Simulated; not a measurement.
```xyz
18
Lattice="3.9948 0.0000 0.0000 -1.9974 3.4596 0.0000 0.0000 0.0000 29.5650" Properties=species:S:1:pos:R:3 pbc="T T T"
Be     0.0000     0.0000     0.0047
Te     0.0000     0.0000     2.4670
Be     0.0000     4.6128     3.2928
Te     0.0000     4.6128     5.7408
Be     0.0000     2.3064     6.5657
Te     0.0000     2.3064     9.0302
Be     0.0000     4.6128     9.8597
Te     0.0000     4.6128    12.3220
Be     0.0000     2.3064    13.1478
Te     0.0000     2.3064    15.5958
Be     0.0000     0.0000    16.4207
Te     0.0000     0.0000    18.8851
Be     0.0000     2.3064    19.7147
Te     0.0000     2.3064    22.1769
Be     0.0000     0.0000    23.0028
Te     0.0000     0.0000    25.4508
Be     0.0000     4.6128    26.2756
Te     0.0000     4.6128    28.7401
```

Computed with PBE (plane waves to 420 eV, PAW). No spin–orbit coupling; with elements this heavy it can move edges by tenths of an eV. Its k-point mesh 9×9×2, Fermi–Dirac width 0.01 eV.

**Question.** Which polytype is this, and how does it compare with the cubic form?

**Answer.** BeTe 9R (hch), stacking ACBCBABAC, hexagonality 67 %, space group R3m (a stacking that need not occur in nature); +3.1 meV/atom against 3C, layer spacing over a = 0.8223 (ideal 0.8165), PBE gap 2.24 eV.
